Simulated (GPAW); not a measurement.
GPAW run on BAs (F-43m, 2 atoms in the cell): self-consistent single point

Computed with PBE, GPAW PAW datasets PBE (gpaw-data 1.0.1) (plane waves; GPAW).

Input as run:

```python
from ase import Atoms
from ase.units import GPa
from gpaw import GPAW

atoms = Atoms(['B', 'As'],
              cell=[[0.000000, 2.410830, 2.410830],
                    [2.410830, 0.000000, 2.410830],
                    [2.410830, 2.410830, 0.000000]],
              positions=[[1.205415, 1.205415, 1.205415],
                         [0.000000, 0.000000, 0.000000]],
              pbc=True)

calc = GPAW(mode={'name': 'pw', 'ecut': 950},
            xc='PBE',
            kpts=(6, 6, 6),
            occupations={'name': 'fermi-dirac', 'width': 0.0},
            nbands=-8,
            convergence={'bands': -6},
            symmetry={'symmorphic': False, 'tolerance': 0.0005},
            maxiter=100)

atoms.calc = calc

energy = atoms.get_potential_energy()
print('Energy (eV):', round(energy, 6))
forces = atoms.get_forces()
print('Forces (eV/Ang):')
print(forces.round(5))
stress = atoms.get_stress()
print('Stress (GPa, Voigt):', (stress / GPa).round(4))
```

Output, abridged:

```
Input parameters:
  convergence: {bands: -6}
  kpts: [6 6 6]
  maxiter: 100
  mode: {ecut: 950,
         name: pw}
  nbands: -8
  occupations: {name: fermi-dirac,
                width: 0.0}
  symmetry: {symmorphic: False,
             tolerance: 0.0005}
  xc: PBE

species:
  B:
    name: Boron
    Z: 5.0
    valence: 3
    core: 2
    charge: 0.0
    file: B.PBE.gz

    # Using partial waves for B as LCAO basis

  As:
    name: Arsenic
    Z: 33.0
    valence: 5
    core: 28
    charge: 0.0
    file: As.PBE.gz

    # Using partial waves for As as LCAO basis

Reference energy: -62172.463167  # eV

Spin-paired calculation

Convergence criteria:
 Maximum [total energy] change in last 3 cyles: 0.0005 eV / valence electron
 Maximum integral of absolute [dens]ity change: 0.0001 electrons / valence electron
 Maximum integral of absolute [eigenst]ate change: 4e-08 eV^2 / valence electron
 Maximum number of scf [iter]ations: 100

Symmetries present (total): 24
Symmetries with fractional translations: 0

  ( 1  0  0) + (   0)  ( 1  0  0) + (   0)  ( 1  0 -1) + (   0)
  ( 0  1  0) + (   0)  ( 0  0  1) + (   0)  ( 0  1 -1) + (   0)
  ( 0  0  1) + (   0)  ( 0  1  0) + (   0)  ( 0  0 -1) + (   0)

  ( 1  0 -1) + (   0)  ( 1 -1  0) + (   0)  ( 1 -1  0) + (   0)
  ( 0  0 -1) + (   0)  ( 0 -1  1) + (   0)  ( 0 -1  0) + (   0)
  ( 0  1 -1) + (   0)  ( 0 -1  0) + (   0)  ( 0 -1  1) + (   0)

  ( 0  1  0) + (   0)  ( 0  1  0) + (   0)  ( 0  1 -1) + (   0)
  ( 1  0  0) + (   0)  ( 0  0  1) + (   0)  ( 1  0 -1) + (   0)
  ( 0  0  1) + (   0)  ( 1  0  0) + (   0)  ( 0  0 -1) + (   0)

  ( 0  1 -1) + (   0)  ( 0  0  1) + (   0)  ( 0  0  1) + (   0)
  ( 0  0 -1) + (   0)  ( 1  0  0) + (   0)  ( 0  1  0) + (   0)
  ( 1  0 -1) + (   0)  ( 0  1  0) + (   0)  ( 1  0  0) + (   0)

  ( 0  0 -1) + (   0)  ( 0  0 -1) + (   0)  ( 0 -1  1) + (   0)
  ( 1  0 -1) + (   0)  ( 0  1 -1) + (   0)  ( 1 -1  0) + (   0)
  ( 0  1 -1) + (   0)  ( 1  0 -1) + (   0)  ( 0 -1  0) + (   0)

  ( 0 -1  1) + (   0)  ( 0 -1  0) + (   0)  ( 0 -1  0) + (   0)
  ( 0 -1  0) + (   0)  ( 1 -1  0) + (   0)  ( 0 -1  1) + (   0)
  ( 1 -1  0) + (   0)  ( 0 -1  1) + (   0)  ( 1 -1  0) + (   0)

  (-1  1  0) + (   0)  (-1  1  0) + (   0)  (-1  0  1) + (   0)
  (-1  0  1) + (   0)  (-1  0  0) + (   0)  (-1  1  0) + (   0)
  (-1  0  0) + (   0)  (-1  0  1) + (   0)  (-1  0  0) + (   0)

  (-1  0  1) + (   0)  (-1  0  0) + (   0)  (-1  0  0) + (   0)
  (-1  0  0) + (   0)  (-1  1  0) + (   0)  (-1  0  1) + (   0)
  (-1  1  0) + (   0)  (-1  0  1) + (   0)  (-1  1  0) + (   0)
Note: your k-points are not as symmetric as your crystal!
216 k-points: 6 x 6 x 6 Monkhorst-Pack grid
28 k-points in the irreducible part of the Brillouin zone
       k-points in crystal coordinates                weights
   0:     0.08333333    0.08333333   -0.08333333          6/216
   1:     0.08333333    0.08333333    0.08333333          2/216
   2:     0.25000000   -0.08333333   -0.08333333          6/216
   [... 7 lines left out ...]
          ...
  27:     0.41666667    0.41666667    0.41666667          2/216

Wave functions: Plane wave expansion
  Cutoff energy: 950.000 eV
  Number of coefficients (min, max): 1845, 1880
  Pulay-stress correction: 0.000000 eV/Ang^3 (de/decut=0.000000)

Occupation numbers: # Zero width

Eigensolver

Densities:
  Coarse grid: 25*25*25 grid
  Fine grid: 50*50*50 grid
  Total Charge: 0.000000

Density mixing:
  Method: separate
  Backend: pulay
  Linear mixing parameter: 0.05
  old densities: 5
  Damping of long wavelength oscillations: 50

Hamiltonian:
  XC and Coulomb potentials evaluated on a 50*50*50 grid
  External potential:
    NoExternalPotential

XC parameters: PBE with 2 nearest neighbor stencil

Number of atoms: 2
Number of atomic orbitals: 8
Number of bands in calculation: 12
Number of valence electrons: 8
Bands to converge: 6

Density initialized from atomic densities
  8 bands from LCAO basis set
  4 bands from random numbers

Atomic positions and initial magnetic moments

Positions:
   0 B      1.205415    1.205415    1.205415    ( 0.0000,  0.0000,  0.0000)
   1 As     0.000000    0.000000    0.000000    ( 0.0000,  0.0000,  0.0000)

Unit cell:
           periodic     x           y           z      points  spacing
  1. axis:    yes    0.000000    2.410830    2.410830    25     0.1114
  2. axis:    yes    2.410830    0.000000    2.410830    25     0.1114
  3. axis:    yes    2.410830    2.410830    0.000000    25     0.1114

  Lengths:   3.409428   3.409428   3.409428
  Angles:   60.000000  60.000000  60.000000

Effective grid spacing dv^(1/3) = 0.1215

     iter     time        total  log10-change:
                         energy   eigst   dens
iter:   1 --:--:--   -11.946255   +0.67
iter:   2 --:--:--   -11.837877   -1.32  -0.72
iter:   3 --:--:--   -11.429927   -1.48  -0.76
iter:   4 --:--:--   -11.428142   -3.04  -1.23
iter:   5 --:--:--   -11.417865   -2.50  -1.33
iter:   6 --:--:--   -11.418256   -3.76  -2.03
iter:   7 --:--:--   -11.416825c  -3.97  -1.99
iter:   8 --:--:--   -11.416829c  -5.58  -3.18
iter:   9 --:--:--   -11.416825c  -5.79  -3.29
iter:  10 --:--:--   -11.416825c  -7.52c -3.66
iter:  11 --:--:--   -11.416825c  -9.53c -4.46c

Converged after 11 iterations.

Dipole moment: (-1.443819, -1.443819, -1.443819) |e|*Ang

Energy contributions relative to reference atoms: (reference = -62172.463167)

Kinetic:        +17.146707
Potential:      -15.417741
External:        +0.000000
XC:             -13.144407
Entropy (-ST):   +0.000000
Local:           -0.001384
SIC:             +0.000000
--------------------------
Free energy:    -11.416825
Extrapolated:   -11.416825

Showing only first 2 kpts
 Kpt  Band  Eigenvalues  Occupancy
  0     2      6.50927    2.00000
  0     3      6.83373    2.00000
  0     4     10.56566    0.00000
  0     5     11.82964    0.00000

  1     2      7.41037    2.00000
  1     3      7.41037    2.00000
  1     4     10.98109    0.00000
  1     5     11.15867    0.00000

Fermi level: 8.27567

Gap: 1.731 eV
Transition (v -> c):
  (s=0, k=1, n=3, [0.08, 0.08, 0.08]) -> (s=0, k=24, n=4, [0.42, 0.42, -0.08])
Direct/indirect transitions are different
Direct gap: 3.571 eV
Transition at: (s=0, k=1, n=3, [0.08, 0.08, 0.08])
Energy (eV): -11.416825

Forces in eV/Ang:
  0 B     0.00000   -0.00000   -0.00000
  1 As    0.00000    0.00000   -0.00000

Stress tensor:
     0.003322     0.000000     0.000000
     0.000000     0.003322     0.000000
     0.000000     0.000000     0.003322
Stress (GPa, Voigt): [0.5322 0.5322 0.5322 0.     0.     0.    ]
```

The run converged in 11 iterations. GPAW prints stress with tension positive.

The even 6 x 6 x 6 Monkhorst-Pack mesh doesn't contain Γ, where the valence band maximum of BAs lies. The printed gap of 1.731 eV is the gap between mesh points only and is well above the PBE band gap; a band-structure path or a Γ-centred mesh is needed for that.

The starting cell comes from a database of computed structures (which also holds hypothetical and non-ambient phases and stackings), without a prior relaxation at this level. Its lattice was rescaled by a random factor within 2.5 % of one.
